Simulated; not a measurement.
Amorphous Ge$_{66}$O$_{120}$, 186 atoms at 3.64 g/cm³, one PBE-relaxed geometry, zone centre. Methods: PBE, scalar-relativistic without spin-orbit coupling; r2SCAN, scalar-relativistic without spin-orbit coupling. Plane waves to 420 eV (r2SCAN 500 eV). The usual formal charges leave 24 electrons over, so the level spacing at the Fermi energy parts defect or band states and needn't be the band gap. At PBE the levels at the filled edge of the gap are localised (band-tail or defect states), and the nearest spread-out levels lie 3.2 eV apart at the zone centre. The higher rungs were started with moments on some atoms, which died out.

The cell was made by melting and quenching with the CHGNet potential and then relaxed with DFT. O atoms were pushed apart under 1.9 Å during the dynamics, to hinder bonds among them. The hot cell started wider than the set density and was brought back towards it in steps. It is the lowest in DFT energy of 8 quenches. It is a model cell: composition and starting density were chosen by hand, and all elements were melted together. No dispersion term was used. Its density started from a set value of 3.64 and ended at 3.64 g/cm³. The simulated quench (nominally 340 K/ps over its main leg) is rapid and tends to freeze in more defects than a deposited or slowly cooled glass has. A cell of this size samples the disorder only roughly. The volume was held where the preparation left it and the shape relaxed, at a PBE pressure of 1.3 GPa. Stress components on the final sampling reach 1.3 GPa.

The relaxation ran on the zone centre alone. At PBE the level spacing at the Fermi energy is 1.67 eV on a 2×2×2 Γ-centred mesh, and the spacing at the zone centre alone 1.67 eV.

Question: What zone-centre spacing does r2SCAN give, roughly?

Answer: 2.03 eV (+0.37 eV against PBE).

The highest filled and the lowest empty state spread over these numbers of atoms (participation numbers): PBE: 5.1 and 131.9; r2SCAN: 4.5 and 127.8.
